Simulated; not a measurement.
Starting geometry of a relaxation of a model of amorphous Si24O46F4, as a machine-learned potential (CHGNet) left it. It is a model cell: composition and starting density were chosen by hand, and all elements were melted together.

```
F2O23Si12
1.0
   10.52069     0.00000     0.00000
    0.00000    10.52069     0.00000
    0.00000     0.00000    10.52069
Si O F
24 46 4
Direct
  0.27208   0.39829   0.81048
  0.21856   0.03425   0.39769
  0.20454   0.40953   0.53585
  0.79949   0.58374   0.49024
  0.43403   0.16697   0.85985
  0.33198   0.65183   0.51898
  0.60271   0.34414   0.94947
  0.64219   0.94422   0.29288
  0.59831   0.26695   0.66178
  0.55048   0.46793   0.43352
  0.96785   0.34442   0.42480
  0.06280   0.55132   0.92033
  0.11680   0.81213   0.23642
  0.98635   0.80916   0.84809
  0.39659   0.67005   0.79136
  0.77735   0.11166   0.48319
  0.69702   0.65436   0.74392
  0.20869   0.29286   0.28651
  0.80037   0.53711   0.00767
  0.44446   0.88031   0.38326
  0.42076   0.44107   0.16624
  0.84025   0.79860   0.10846
  0.85108   0.84294   0.60263
  0.22325   0.77632   0.98466
  0.05708   0.33154   0.29576
  0.73507   0.79838   0.69768
  0.59666   0.85892   0.42367
  0.75086   0.60292   0.87800
  0.70677   0.16669   0.61135
  0.22481   0.83760   0.12746
  0.62531   0.35748   0.79131
  0.16508   0.63204   0.00384
  0.69367   0.07891   0.35370
  0.27668   0.34096   0.41759
  0.06088   0.35465   0.54872
  0.73626   0.88797   0.18356
  0.00170   0.65487   0.82081
  0.20305   0.56448   0.51235
  0.13460   0.91360   0.35053
  0.97228   0.81857   0.18539
  0.54602   0.66365   0.76331
  0.72981   0.39794   0.02147
  0.35785   0.75340   0.40375
  0.48095   0.17559   0.71155
  0.32296   0.27265   0.88506
  0.75345   0.55528   0.63723
  0.57449   0.35054   0.53312
  0.55392   0.19496   0.95799
  0.12230   0.86123   0.90122
  0.35510   0.52640   0.83099
  0.32950   0.72010   0.65911
  0.87447   0.83657   0.95801
  0.89456   0.48042   0.42645
  0.96519   0.86861   0.70664
  0.44805   0.55230   0.51016
  0.49319   0.42183   0.03139
  0.50661   0.41509   0.29336
  0.28848   0.35846   0.17056
  0.28145   0.36626   0.66063
  0.35893   0.99311   0.44943
  0.12654   0.42900   0.85186
  0.49143   0.93973   0.24213
  0.87837   0.21974   0.43709
  0.22391   0.13828   0.28298
  0.83882   0.97603   0.52644
  0.35831   0.76417   0.90932
  0.86579   0.72640   0.49678
  0.78543   0.65122   0.11491
  0.67072   0.56282   0.40580
  0.94956   0.49726   0.00887
  0.37807   0.02961   0.88870
  0.38487   0.58968   0.17003
  0.13112   0.67048   0.29047
  0.14586   0.09247   0.51849
```

Method: PBE, scalar-relativistic without spin-orbit coupling (plane waves to 420 eV, PAW). Sampling: the zone centre alone; Fermi-Dirac width 0.02 eV; no spin polarisation. The cell is held.

Cut-offs for bonds: Si-Si 2.60 Å, Si-O 1.90 Å, Si-F 2.02 Å, O-O 1.58 Å, O-F 1.48 Å, F-F 1.37 Å. Two cations that share two anions don't count as bonded, nor two that share one unless they lie closer than Si-Si 2.38 Å.

### Question
What does the relaxation do?

### Answer
The energy falls by 1 meV/atom in 8 steps, and the largest force component goes from 0.71 to 0.002 eV/Å. The run converged. Stress components of up to 2.5 GPa stay. Mean coordination at one set of cut-offs (metal atoms count anions alone where O, N, F or Cl are present): Si 4.00 to 4.00, O 2.00 to 2.00, F 1.00 to 1.00.

### Question
Which 12 atoms move most, and how (Å, apart from the cell's own change and a common shift)?

### Answer

```
atom     dx     dy     dz
----  -----  -----  -----
O41    0.03  -0.08   0.14
O38   -0.03   0.09   0.13
F71    0.11  -0.04  -0.11
O34   -0.05   0.14  -0.04
O53   -0.13  -0.01  -0.06
O69   -0.08   0.10  -0.02
O51    0.11   0.04   0.04
O60   -0.02   0.08  -0.09
O29    0.08   0.09  -0.02
O25   -0.03   0.11  -0.05
O28    0.11  -0.04  -0.03
O64   -0.08   0.09   0.00
```
